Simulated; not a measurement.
**HfS2, response to strain**

Start from HfS₂ in the CdI2 type structure (space group P-3m1, No. 164; layered, stacked along the Cartesian z axis).

```yaml
crystal:
  lattice:
    - [3.60570, 0.00000, 0.00000]
    - [-1.80285, 3.12263, 0.00000]
    - [0.00000, 0.00000, 5.76763]
  atoms:
    - { symbol: Hf, position: [0.00000, 0.00000, 0.00000] }
    - { symbol: S, position: [0.33333, 0.66667, 0.25252] }
    - { symbol: S, position: [0.66667, 0.33333, 0.74748] }
```

Cartesian axes are those of the cell as printed.

Strains are applied to the cell and any free atomic positions relax; under biaxial strain the out-of-plane vector relaxes too.

Computed with PBE-D3(BJ), no SOC.

Candidates:
(a) biaxial strain −3.78 %, plane normal [001], relaxed out of plane
(b) uniaxial strain ε_xx = +5.28 %
(c) biaxial strain +0.71 %, plane normal [001], relaxed out of plane

For the base:

```
Property    Value
--------  -------
Band gap  0.85 eV
```

Order them by band gap, lowest first.

(a) biaxial strain −3.78 %, plane normal [001], relaxed out of plane (0.41 eV), (c) biaxial strain +0.71 %, plane normal [001], relaxed out of plane (0.89 eV), (b) uniaxial strain ε_xx = +5.28 % (0.99 eV)

With Hf present, leaving out spin-orbit coupling can change the band edges. Whether these cells are dynamically stable was not tested.
